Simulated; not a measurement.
# Pd, response to strain

Take Pd in the fcc (Cu type) structure (space group Fm-3m, No. 225; relaxed with 0.1 eV smearing) as the base.

```yaml
crystal:
  lattice:
    - [0.00000, 1.97266, 1.97266]
    - [1.97266, 0.00000, 1.97266]
    - [1.97266, 1.97266, 0.00000]
  atoms:
    - { symbol: Pd, position: [0.00000, 0.00000, 0.00000] }
```

Cartesian axes are those of the cell as printed.

Strains are applied to the cell and any free atomic positions relax; under stress the whole cell relaxes.

Calculations: plane-wave PAW DFT at the PBE level (unnamed code 420 eV), scalar-relativistic without spin-orbit coupling, earlier PAW set.

Notes on the quantities. energy relative to the base: free energy F.

| variant | volume per atom | energy relative to the base | pressure | space group |
|---|---|---|---|---|
| base | 15.35 Å³ | 0 meV/atom | 0.0 GPa | Fm-3m (No. 225) |
| isotropic strain +0.83 % | 15.74 Å³ | +4.8 meV/atom | -3.9 GPa | Fm-3m (No. 225) |
| uniaxial strain ε_xx = −3.21 % | 14.86 Å³ | +11 meV/atom | 6.0 GPa | I4/mmm (No. 139) |
| uniaxial strain ε_zz = +0.82 % | 15.48 Å³ | +0.6 meV/atom | -1.3 GPa | I4/mmm (No. 139) |
| uniaxial strain ε_zz = +3.76 % | 15.93 Å³ | +13 meV/atom | -5.5 GPa | I4/mmm (No. 139) |
| uniaxial stress, 8 GPa compression along z | 15.35 Å³ | +68 meV/atom | – | I4/mmm (No. 139) |

Beyond what the load breaks, stability against distortions was not tested. All final runs are without spin polarisation. Pd lies near a magnetic instability that expansion can trigger; it was not tested. Under uniaxial stress, 8 GPa compression along z the cell changed shape so far that it is another structure.
